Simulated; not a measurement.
Surface: Si(100) 2x1 dimer surface, one row of 4 dimers, 5 layers, bottom layer H-capped and fixed, every top atom capped by H; cell 7.7 x 15.3 Å; two neighbouring H replaced by SH; about 5 Å thick over the host's atoms, 24 atoms held; the lower dihydride is canted and the layers over it are shifted sideways by a few tenths of an Å, alike in all states. Computed with PBE-D3(BJ) (plane waves to 420 eV, PAW). Sampling: 2x1x1 k points. The slab states were run without spin polarisation. A thicker slab, a larger cell or a denser mesh can move such energies by a tenth of an eV or more. All energies are electronic energies at 0 K, without vibrations. Each state was relaxed from one prepared geometry.

One B2H6 a cell is brought to Si(100)-2x1:H with two SH. Relaxed result near the molecule:

```csv
atom,x (Å),y (Å),z (Å)
H(60),1.130,12.117,9.012
H(61),4.624,12.125,9.016
S(62),4.653,8.282,9.689
H(63),3.343,8.239,10.086
B(a0),3.803,11.116,12.069
B(a1),2.073,10.831,12.085
H(a2),2.852,11.535,12.886
H(a3),3.019,10.438,11.254
H(a4),4.517,10.358,12.655
H(a5),4.240,12.061,11.480
H(a6),1.651,9.886,12.683
H(a7),1.345,11.582,11.504
```

What is the adsorption energy against the free B2H6 and the slab before, and how much of it is dispersion?

-0.19 eV (negative: bound); the D3 term gives -0.19 eV of it. Its closest contacts to the rest of the cell: H(a5)...H(61) 2.49 Å, H(a3)...H(63) 2.51 Å, H(a7)...H(60) 2.56 Å.
